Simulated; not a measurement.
Step 1 of the relaxation of Ge on the Ga site in wurtzite GaN, charge +1: positions (Å) and forces (eV/Å). These are PBE, PAW (plane waves to 420 eV) values and carry that method's errors. 2×2×2 shifted k-points, no spin polarisation. The relaxation began from the geometry relaxed at the charge before, with small random moves. Other starts of this defect can end lower.

```
96
Lattice="9.6554 0.0000 0.0000 0.0000 11.1491 0.0000 0.0000 0.0000 10.4862" Properties=species:S:1:pos:R:3:forces:R:3 pbc="T T T"
Ge     0.0361     1.8399     5.2428   -0.5251    0.5137    0.3954
Ga     0.0073     3.7159     2.6346   -0.0614   -0.3679   -0.6804
Ga     1.5907     0.8911     2.5879    0.4075    0.4253    0.1579
Ga     1.6412     4.6480     5.2240    0.1284   -0.0674    0.3316
N      0.0306     1.8324     1.9560   -0.6212    0.3511    0.4148
N      0.0172     3.6790     4.6103   -0.1834   -0.6867    0.2866
N      1.5399     0.9280     4.6380    0.7362    0.2466   -0.3420
N      1.6108     4.6300     1.9860   -0.0553    0.1281    0.0343
Ga     0.0003     1.8425    10.4780    0.0634    0.0476   -0.0517
Ga    -0.0122     3.7589     7.8551    0.0598   -0.1772    0.1821
Ga     1.6195     0.9172     7.8340    0.1111    0.0508    0.5874
Ga     1.6087     4.6380    10.4844   -0.0313   -0.0635    0.0558
N     -0.0135     1.8695     7.1855    0.1518   -0.0380   -0.6107
N     -0.0005     3.7000     9.8380   -0.0507    0.1322   -0.2053
N      1.6083     0.9232     9.8380    0.0110   -0.0362   -0.2926
N      1.6041     4.6283     7.1879    0.1367    0.1012    0.2934
Ga     0.0020     7.4095     5.2529   -0.1056    0.2039   -0.0004
Ga     0.0003     9.2748     2.6177   -0.0596    0.0705   -0.0113
Ga     1.6116     6.4953     2.6277    0.0038    0.0819   -0.1844
Ga     1.5990    10.1728     5.2257    0.2694    0.2277    0.6512
N     -0.0017     7.4271     1.9809    0.0904   -0.0810    0.0116
N      0.0020     9.3122     4.5995   -0.0622   -0.7655   -0.1271
N      1.6025     6.4873     4.5999    0.0656    0.0760   -0.0940
N      1.6105    10.2087     1.9832   -0.0264   -0.1893   -0.0308
Ga     0.0003     7.4254    10.4915   -0.0143    0.0155   -0.0065
Ga     0.0053     9.2793     7.8776    0.0937    0.2009   -0.0421
Ga     1.6073     6.4968     7.8758    0.1398   -0.1044   -0.1116
Ga     1.6120    10.2049    10.4840    0.0052    0.1486   -0.0494
N      0.0039     7.4189     7.2270   -0.0693    0.0924   -0.0784
N      0.0030     9.2847     9.8482   -0.0369   -0.0569    0.0424
N      1.6059     6.4949     9.8466    0.0258   -0.0459   -0.0208
N      1.6341    10.2340     7.2224   -0.4502   -0.4709   -0.2799
Ga     3.2612     1.8808     5.2717   -0.1935   -0.4230   -0.1543
Ga     3.2184     3.7110     2.6188    0.1669   -0.1789    0.0288
Ga     4.8243     0.9152     2.6232    0.0035   -0.0281   -0.0283
Ga     4.8235     4.6453     5.2479    0.2229    0.1609    0.1255
N      3.2218     1.8461     1.9865   -0.2003   -0.0612    0.0470
N      3.2553     3.7013     4.6109   -0.5519    0.1059   -0.3128
N      4.8287     0.9127     4.6020    0.1413    0.0514   -0.0571
N      4.8313     4.6386     1.9844   -0.0310   -0.0655   -0.0616
Ga     3.2221     1.8535    10.4856   -0.0777   -0.1241    0.0500
Ga     3.2229     3.7039     7.8779   -0.0411    0.0059   -0.1617
Ga     4.8304     0.9181     7.8712    0.2377   -0.2120    0.0412
Ga     4.8310     4.6421    10.4959   -0.0586   -0.0449   -0.0490
N      3.2458     1.8235     7.2239   -0.4021    0.5349   -0.0234
N      3.2169     3.7064     9.8431    0.0552    0.0875    0.0471
N      4.8282     0.9140     9.8439    0.0452    0.1377   -0.0175
N      4.8301     4.6373     7.2173   -0.0565   -0.0657    0.0806
Ga     3.2192     7.4208     5.2435    0.0133    0.0560    0.1125
Ga     3.2178     9.2836     2.6259    0.1545   -0.0811   -0.1032
Ga     4.8246     6.4928     2.6243    0.0507    0.1276   -0.0394
Ga     4.8329    10.2037     5.2522   -0.0572    0.0576    0.0930
N      3.2160     7.4276     1.9798   -0.0157   -0.0637    0.0122
N      3.2087     9.2884     4.5991    0.1131   -0.0423   -0.0365
N      4.8237     6.4994     4.5986    0.1143   -0.0241    0.0149
N      4.8312    10.2083     1.9840   -0.0679    0.0159   -0.0809
Ga     3.2203     7.4237    10.4867   -0.0327    0.0508    0.0911
Ga     3.2182     9.2790     7.8713    0.1245    0.0262    0.0002
Ga     4.8244     6.4940     7.8741    0.0628   -0.0097   -0.0611
Ga     4.8272    10.2085    10.4857    0.0630   -0.0272    0.1143
N      3.2204     7.4172     7.2198   -0.1041    0.0887    0.0003
N      3.2193     9.2853     9.8485   -0.0085   -0.1118   -0.0668
N      4.8237     6.4950     9.8464    0.0903   -0.0114   -0.0252
N      4.8269    10.2143     7.2245    0.0505   -0.1396   -0.0025
Ga     6.4437     1.8719     5.2277   -0.2106   -0.4723    0.2223
Ga     6.4410     3.7082     2.6209   -0.1140   -0.0733   -0.2341
Ga     8.0513     0.9083     2.6355    0.1765    0.2874   -0.6598
Ga     8.0069     4.6104     5.2481    0.0833    0.4351   -0.0443
N      6.4366     1.8420     1.9840    0.1987    0.0063    0.1195
N      6.4148     3.6832     4.5811    0.2835    0.4095    0.0833
N      8.1315     0.9437     4.6135   -0.2114    0.2902    0.1906
N      8.0491     4.6327     1.9774    0.1288   -0.0181    0.1998
Ga     6.4326     1.8523    10.4879    0.0277   -0.1255    0.1045
Ga     6.4380     3.7127     7.8759   -0.2928   -0.2287   -0.0539
Ga     8.0115     0.9343     7.8840    0.1167   -0.2266   -0.1566
Ga     8.0434     4.6362    10.4929    0.0817   -0.0248   -0.0845
N      6.4371     1.8422     7.1865   -0.0467    0.2772    0.2996
N      6.4370     3.7019     9.8440   -0.0137    0.0950    0.0199
N      8.0454     0.9230     9.8343   -0.0269    0.0694    0.1088
N      8.0127     4.6346     7.2072    0.3762    0.1230    0.0541
Ga     6.4446     7.4264     5.2465   -0.0598   -0.0069   -0.0102
Ga     6.4390     9.2852     2.6221   -0.0461   -0.1086    0.0348
Ga     8.0519     6.4981     2.6243   -0.1245   -0.0143   -0.0652
Ga     8.0839    10.2097     5.2622   -0.5666   -0.2091    0.3293
N      6.4388     7.4212     1.9860    0.0170    0.0287   -0.0899
N      6.4427     9.2939     4.6039    0.3044    0.1006    0.0241
N      8.0539     6.4842     4.5948   -0.0154   -0.2137    0.1223
N      8.0487    10.2183     1.9858    0.0210   -0.0723   -0.0046
Ga     6.4404     7.4212    10.4870   -0.0890    0.0832    0.1279
Ga     6.4298     9.2744     7.8730    0.0766    0.1060   -0.0859
Ga     8.0425     6.5011     7.8761   -0.0387   -0.0078   -0.1002
Ga     8.0441    10.2117    10.4892    0.0353    0.0119   -0.0398
N      6.4400     7.4174     7.2189   -0.0424    0.0859    0.0282
N      6.4427     9.2832     9.8418   -0.0687   -0.0586    0.0885
N      8.0464     6.4967     9.8434    0.0408   -0.1180    0.0267
N      8.0510    10.2317     7.2497    0.0410   -0.1866   -0.3590
```

The cell's energy here lies 0.28 eV above the relaxed end, reached after 4 steps.
